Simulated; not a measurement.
SiC (I-4m2), PBEsol with spin-orbit coupling, rigid bands: Condition of this run: biaxial stress xx = yy = 1 GPa (compression positive) (the target of the relaxation). band gap 1.22 eV, N_c = 1.08e19 cm⁻³ and N_v = 1.09e20 cm⁻³ at 300 K, conductivity masses along y (a = (0.00, 2.17, 2.18) Å; b = (2.17, 0.00, 2.18) Å; c = (2.17, 2.17, 0.00) Å) of 0.325 mₑ (electrons) and 0.685 mₑ (holes). Take k_BT = 0.02585 eV.

Problem. What thermal injection velocity √(2k_BT/πm) limits a ballistic channel along the direction named?

Solution. 9.44e6 cm/s for electrons and 6.50e6 cm/s for holes, a ratio of √(m_h/m_e) = 1.45, for dilute carriers.

Problem. What built-in voltage has an abrupt junction with N_A = 1e16 and N_D = 1e17 cm⁻³, all dopants ionised?

Solution. V_bi = E_g/e − (k_BT/e) ln(N_c N_v/(N_A N_D)) = 1.22 − 0.02585 × 13.98 = 0.86 V. It follows the computed gap one for one.

Problem. Find the intrinsic carrier density and the intrinsic Fermi level.

Solution. n_i = √(N_c N_v) exp(−E_g/2k_BT) = 3.43e19 × exp(−23.60) = 1.9e9 cm⁻³. The level lies (k_BT/2) ln(N_v/N_c) = 30 meV from mid-gap (positive towards the conduction band). Each 0.1 eV added to the gap lowers n_i by a factor of 6.9.

Rigid, parabolic bands with the computed gap; masses take one relaxation time for all states.
